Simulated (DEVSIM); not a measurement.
Structure: Co/Ta2O5/p-Ge capacitor, at 300 K.

```
layer (left to right)  material  thickness (nm)  Na (cm⁻³)
---------------------  --------  --------------  ---------
1                         Ta2O5            5.50          -
2                            Ge            9300     4.1e15
```

Metal gate on the left, work function 5 eV. Fixed charge at the semiconductor interface 0 cm⁻² (in units of +e); interface traps 3.9e12 cm⁻² eV⁻¹, uniform in energy, neutral level at 0.5 of the gap above the valence band.

Constants are typed, rounded textbook-type inputs, not results; the design itself was drawn at random and stands for no fabricated device. Values at 300 K.

```
parameter      Ta2O5       Ge
-------------  -----  -------
gap (eV)         4.4    0.664
affinity (eV)    3.3        4
permittivity      24       16
Nc (cm⁻³)          -  1.04e19
Nv (cm⁻³)          -     6e18
```

DEVSIM, 1D Poisson equation in equilibrium, Boltzmann statistics, complete ionisation; no quantum confinement or tunnelling. Metal contacts follow the ideal Schottky-Mott rule: no Fermi-level pinning, no interface dipoles.

Base results: minimum of the low-frequency capacitance (μF/cm²) 0.578; threshold voltage (band bending 2φF) (V) 0.82; flat-band voltage (V) 0.50; capacitance of the dielectric stack (μF/cm²) 3.86.

**Question.** What follows from this one change: interface trap density 3.9e+12 → 1e+10 cm^-2 eV^-1?

**Answer.** minimum of the low-frequency capacitance 0.578 → 0.0557 μF/cm²; threshold voltage (band bending 2φF) 0.82 → 0.80 V; flat-band voltage 0.50 → 0.52 V; capacitance of the dielectric stack little changed (3.86 μF/cm²).

**Question.** What follows from this one change: Ta2O5 thickness 0.0055 → 0.003 μm?

**Answer.** minimum of the low-frequency capacitance 0.578 → 0.620 μF/cm²; threshold voltage (band bending 2φF) 0.82 → 0.81 V; flat-band voltage 0.50 → 0.51 V; capacitance of the dielectric stack 3.86 → 7.08 μF/cm².
